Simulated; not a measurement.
Starting geometry of a relaxation of a model of amorphous Bi$_{8}$In$_{16}$O$_{36}$, as a machine-learned potential (CHGNet) left it. It is a model cell: composition and starting density were chosen by hand, and all elements were melted together.

```
CELL_PARAMETERS angstrom
      9.69583     0.00000     0.00000
      0.00000     9.69583     0.00000
      0.00000     0.00000     9.69583
ATOMIC_POSITIONS crystal
  Bi 0.91296 0.39718 0.67022
  Bi 0.04362 0.86614 0.56740
  Bi 0.73081 0.96248 0.73896
  Bi 0.25655 0.45450 0.75738
  Bi 0.37663 0.19909 0.09809
  Bi 0.57710 0.84174 0.06780
  Bi 0.18171 0.23939 0.40649
  Bi 0.02358 0.33599 0.04202
  In 0.33663 0.78068 0.82455
  In 0.74134 0.54188 0.12567
  In 0.23281 0.87292 0.21665
  In 0.70049 0.22948 0.92863
  In 0.32540 0.55532 0.12764
  In 0.57523 0.01440 0.38448
  In 0.04057 0.54548 0.32922
  In 0.63610 0.57424 0.81386
  In 0.79020 0.26349 0.31955
  In 0.56306 0.31738 0.55675
  In 0.73318 0.66847 0.45749
  In 0.98416 0.70398 0.95516
  In 0.07756 0.03020 0.88849
  In 0.91240 0.89918 0.24039
  In 0.33640 0.06318 0.65967
  In 0.40794 0.68400 0.48808
  O  0.31137 0.84194 0.60215
  O  0.80299 0.88257 0.54908
  O  0.59228 0.79684 0.83899
  O  0.34283 0.76422 0.05212
  O  0.84161 0.53596 0.92309
  O  0.10843 0.07274 0.65115
  O  0.54909 0.58010 0.03974
  O  0.42269 0.59682 0.72632
  O  0.55207 0.52852 0.47917
  O  0.56895 0.79517 0.37092
  O  0.34608 0.27439 0.59306
  O  0.08381 0.42950 0.51317
  O  0.08623 0.56341 0.11580
  O  0.90762 0.17833 0.87449
  O  0.38588 0.02259 0.25010
  O  0.30335 0.35603 0.25060
  O  0.16030 0.15129 0.06327
  O  0.25700 0.66733 0.32306
  O  0.78084 0.32264 0.10339
  O  0.57282 0.23391 0.35386
  O  0.29885 0.40521 0.96694
  O  0.54924 0.05867 0.60271
  O  0.06170 0.88115 0.07462
  O  0.61087 0.35597 0.77790
  O  0.79427 0.58438 0.64979
  O  0.81040 0.49911 0.32511
  O  0.76406 0.04561 0.27000
  O  0.15388 0.65213 0.81673
  O  0.59117 0.05674 0.97606
  O  0.00956 0.30775 0.26913
  O  0.94106 0.73072 0.38170
  O  0.09095 0.97401 0.36181
  O  0.79110 0.27100 0.54304
  O  0.29933 0.99324 0.86260
  O  0.80019 0.76004 0.10070
  O  0.94324 0.86959 0.80872
```

Computed with PBE, scalar-relativistic without spin-orbit coupling (plane waves to 420 eV, PAW). Sampling: the zone centre alone; Fermi-Dirac width 0.02 eV; no spin polarisation. The cell may change its volume, not its shape.

Bonds are counted up to Bi-Bi 3.26 Å, Bi-In 3.19 Å, Bi-O 2.76 Å, In-In 3.12 Å, In-O 2.62 Å, O-O 1.58 Å. Two cations that share two anions don't count as bonded, nor two that share one unless they lie closer than Bi-Bi 3.17 Å, Bi-In 3.10 Å, In-In 3.04 Å.

What does the relaxation do?

The energy falls by 8 meV/atom in 16 steps, and the largest force component goes from 0.37 to 0.020 eV/Å. The calculation finished and met its thresholds. The volume changes by +2.1 %, to 930.9 Å³ (the energy change holds a step of up to some meV/atom where a fresh plane-wave basis is taken at the new cell). Stress components of up to 1.2 GPa stay. Mean coordination at one set of cut-offs (metal atoms count anions alone where O, N, F or Cl are present): Bi 4.50 to 4.62, In 5.50 to 5.31, O 3.44 to 3.39.

Which 6 atoms move most, and how (Å, apart from the cell's own change and a common shift)?


```csv
atom,dx,dy,dz
O48,0.54,-0.04,0.05
Bi1,-0.38,0.02,0.21
Bi8,0.24,-0.12,0.21
O38,0.25,0.10,0.20
In12,0.22,-0.18,0.16
O35,0.14,0.02,0.26
```
